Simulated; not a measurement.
Functionals compared on O on the 1x1 (110) surface of 3C silicon carbide (cut with top plane C + Si), one in a 2x2 cell, started at the site 'top C', in the program (plane waves, PAW). The structure was relaxed with PBE; the other rows are single points on it, each with its references at the same level. Cutoff 420 eV (500 eV for r2SCAN).

Slab: 49 atoms, 7.7 Å thick at the start under the adsorbate (thin: gaps and levels are the slab's own); k 3x3x1, smearing 0.01 eV, dipole-corrected; 24 atoms held, the rest relaxed; symmetry of the start imposed; spin-polarised, no spin-orbit, no U, no dispersion correction. The starting moment vanished. At the end it is bonded to C. In PBE it is, or lies within 0.03 eV of, the lowest of the starts that converged. These notes are the PBE run's. RPBE: The program's check for a lower electronic state was not made. r2SCAN: The program's check for a lower electronic state was not made. Adsorption energies are against ½ O2(g). A negative adsorption energy means that the adsorbate is more stable on the surface than in its reference.

```
functional  adsorption energy (eV)  magnetic moment of the cell (μB)  rough cost of the single point
----------  ----------------------  --------------------------------  ------------------------------
PBE                          -1.86                              0.00                               –
RPBE                         -1.65                              0.00   around 4 core-minutes (rough)
r2SCAN                           …                              0.00          roughly 8 core-minutes
```

### Question
Some entries are withheld; supply them.

### Answer

- r2SCAN, adsorption energy (eV): -1.71

The program is a first-principles code.
